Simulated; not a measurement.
zinc blende InAs, (001) cell, strained to GaSb -3.0% (held in plane at the lattice of GaSb strained by -3 %): strain -2.45 and -2.45 % in plane, +2.50 % along the normal after relaxing.

```xyz
4
Lattice="4.2676 0.0000 0.0000 0.0000 4.2676 0.0000 0.0000 0.0000 6.3420" Properties=species:S:1:pos:R:3 pbc="T T T"
In     0.0000     0.0000     0.0000
As     2.1338     0.0000     1.5855
In     2.1338     2.1338     3.1710
As     0.0000     2.1338     4.7565
```

Values marked by level come from PBE (plane waves to 420 eV, PAW); PBE with spin-orbit coupling (plane waves to 420 eV, PAW); HSE06 (plane waves to 420 eV, PAW); HSE06 with spin-orbit coupling (plane waves to 420 eV, PAW). Geometries and values that name no level are of the first. Values not marked SOC have no spin–orbit coupling; PBE gaps are too small against experiment. Its k-point mesh 7×7×5, Fermi–Dirac width 0.01 eV. HSE06 ran on meshes of its own (5×5×3, 4×4×3); its edges and gaps are taken over the mesh and over extra points off it, mostly where PBE has its edges.

All levels ran on one geometry.

| level | mesh | gap (eV) | valence edge over the mean potential (eV) | conduction edge (eV) |
|---|---|---|---|---|
| PBE | 7×7×5 | under 0.05 | – | – |
| HSE06 | 5×5×3 | ? | ? | ? |
| PBE+SOC | 7×7×5 | under 0.05 | – | – |
| HSE06+SOC | 4×4×3 | ? | – | – |

Q: Some entries are withheld; supply them.

A: 
- HSE06, gap (eV): 0.18
- HSE06, valence edge over the mean potential (eV): 1.60
- HSE06, conduction edge (eV): 1.78
- HSE06+SOC, gap (eV): 0.07
